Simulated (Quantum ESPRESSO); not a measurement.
# Parameter sweep on a (001) slab of MoSi2 (cut from a parent of space group no. 139; 6 atoms in the cell)

```
MoSi2
1.0
    3.21000     0.00000     0.00000
    0.00000     3.21000     0.00000
    0.00000     0.00000    16.55470
Si Mo
4 2
Direct
  0.50338   0.49282   0.29953
  0.96858   0.99082   0.38240
  0.00258   0.99366   0.54349
  0.50828   0.49680   0.61766
  0.01665   0.00870   0.69876
  0.50054   0.51720   0.46053
```

Base run A: PBE, PSlibrary PAW (PBE) pseudopotentials (Quantum ESPRESSO 7.5), self-consistent single point.

Its settings: ecutwfc = 55 Ry; ecutrho = 330 Ry; occupations = smearing; smearing = marzari-vanderbilt; degauss = 0.019992 Ry; potentials = {Si: Si.pbe-n-kjpaw_psl.1.0.0.UPF, Mo: Mo.pbe-spn-kjpaw_psl.1.0.0.UPF}; K_POINTS = automatic 6 6 1 0 0 0; conv_thr = 1e-09 Ry; mixing_beta = 0.2.

The starting cell has typed, rounded lattice constants, without a prior relaxation at this level. The slab is cut from that crystal, and its faces are unrelaxed. Its atoms were displaced at random. Spin polarisation is off. The two faces of this cut differ, and no dipole correction was used. In the base run, forces exceed 1 eV/Å.

ΔF is the free energy per atom less that of run A. 

| run | degauss | ΔF (meV/atom) | largest force (eV/Å) | TS (meV/atom) |
|---|---|---|---|---|
| A | 0.019992 Ry | 0.00 | 1.557 | -2.1 |
| B | 0.000146997 Ry | -0.96 | 1.586 | 0.0 |
| C | 0.000734986 Ry | -1.01 | 1.586 | 0.1 |
| D | 0.0018375 Ry | -1.11 | 1.582 | 0.2 |
| E | 0.0036749 Ry | -1.34 | 1.579 | 0.5 |
| F | 0.0073499 Ry | -2.00 | 1.573 | 1.2 |
| G | 0.011025 Ry | -2.1 | 1.554 | -1.9 |
| H | 0.0147 Ry | -1.08 | 1.548 | -4.3 |

Run D against A: The free energy falls by 1.1 meV/atom and the largest force goes from 1.557 to 1.582 eV/Å.

Run F against A: The free energy falls by 2.0 meV/atom and the largest force goes from 1.557 to 1.573 eV/Å.
